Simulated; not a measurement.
Fluorite PtAl2: cohesive energy by level of theory

No measured value is used here.

| level (code) | value (eV/atom) | cell (Å³/atom) |
|---|---|---|
| LDA | 5.95 | 16.71 |
| PBE | ___ | 17.52 |
| PBEsol | ___ | 17.08 |
| r²SCAN | 5.25 | 17.15 |
| HSE06 | 4.91 | 17.15 |
| PBE0 | 4.88 | 17.16 |

Problem. Complete the blanks.

Solution. 
- PBE, value (eV/atom): 5.02
- PBEsol, value (eV/atom): 5.55

Density-functional levels without +SOC have no spin–orbit coupling, which shifts binding energies of heavy elements. PBE, PBEsol, r²SCAN, HSE06, PBE0: the free atom's electronic state is in doubt. The free Pt atom, a triplet in nature, was started with a moment of 2 μB under LDA, PBE and PBEsol but with none under r²SCAN and HSE06, so part of the difference between these levels can come from the atom's state. Each level is taken at its own relaxed cell. Cutoffs and k meshes differ between the levels. The program's density-functional and Hartree–Fock values are scalar-relativistic unless marked +SOC, with PAW data made under PBE.
